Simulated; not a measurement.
Base system: HfS₂ in the CdI2 type structure (space group P-3m1, No. 164; a = 3.547 Å, c = 5.577 Å; layered, stacked along the Cartesian z axis).

The other end (x = 1) is ZrS2 in the CdI2 type structure (space group P-3m1, No. 164; layered, stacked along the Cartesian z axis): 20.48 Å³/atom, gap 0.29 eV.

The values are results of an electronic-structure code, PBEsol-D3(BJ), PAW, cutoff 420 eV, scalar-relativistic without spin-orbit coupling, not measurements.

Before the change:

* **Volume per atom**: 20.26 Å³
* **Band gap**: 0.45 eV
* **Valence-band top at Γ**: 0.00, -0.29, -0.29 eV

One thing is altered: a fraction x = 0.75 of the Hf sites is given to Zr, ordered in a cell of 12 atoms (starting symmetry P2/m) and fully relaxed.

Starting cell:

```
HfZr3S8
1.0
   -3.55693     0.00000     0.00000
    0.00000     0.00000    -5.59169
    0.00000   -12.32158     0.00000
Hf Zr S
1 3 8
Cartesian
  0.00000   0.00000   0.00000
 -1.77847  -9.24118   0.00000
  0.00000  -6.16079   0.00000
 -1.77847  -3.08039   0.00000
 -3.55693 -10.26798  -4.12723
 -1.77847  -7.18759  -4.12723
  0.00000  -4.10719  -4.12723
 -1.77847  -1.02680  -4.12723
 -1.77847 -11.29478  -1.46445
 -3.55693  -8.21438  -1.46445
 -1.77847  -5.13399  -1.46445
  0.00000  -2.05360  -1.46445
```

Question: Predict the new volume per atom, gap character, band gap, mean first-shell distances and valence-band top at Γ.

Answer: The volume per atom goes up by 0.16 Å³, from 20.26 Å³ to 20.42 Å³; the gap character (in this cell's own zone, which can be folded) comes out as indirect, Γ → C₂; the band gap decreases by 0.14 eV to 0.31 eV; the mean first-shell distances amounts to Hf–S 2.516 Å (end compound 2.516 Å), Zr–S 2.533 Å (end compound 2.533 Å); the valence-band top at Γ (three highest levels, from the VBM) changes from 0.00, -0.29, -0.29 eV to 0.00, -0.34, -0.34 eV.

Each cell is one ordered arrangement of few atoms, which overstates ordering effects compared with a random alloy. Spin-orbit coupling, missing from the scalar runs, can matter with Hf. No phonon test of stability was made. A zero or small gap of ZrS2 can be the functional's error rather than a property of the material. Labels are those of the standard path for the cell's own space group.
